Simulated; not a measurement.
We consider antifluorite K2Te, described by r²SCAN (plane waves, PAW).

Settings: plane-wave cutoff 560 eV, 8×8×8 k mesh, Fermi–Dirac smearing 0.01 eV, scalar-relativistic PAW data made under PBE.

The volume scan:

| V (Å³/atom) | E − E_lowest (meV/atom) | P (GPa) |
|---|---|---|
| 42.914 | 8.16 | 1.010 |
| 43.827 | 3.49 | 0.636 |
| 44.740 | 0.84 | 0.301 |
| 45.653 | 0.00 | 0.000 |
| 46.566 | 0.78 | -0.270 |
| 47.479 | 3.02 | -0.512 |
| 48.392 | 6.57 | -0.728 |

Problem. Estimate the bulk modulus and its pressure derivative from these points.

Solution. V0 = 45.653 Å³/atom, B0 = 14.2 GPa, B′ = 4.4 (fit to the energies at full precision).

Note: the relaxation could not lower the start's symmetry, so the cell can be a saddle point above a distorted one.

Spin–orbit coupling is not included.

The result took very roughly 2.4 core-minutes.
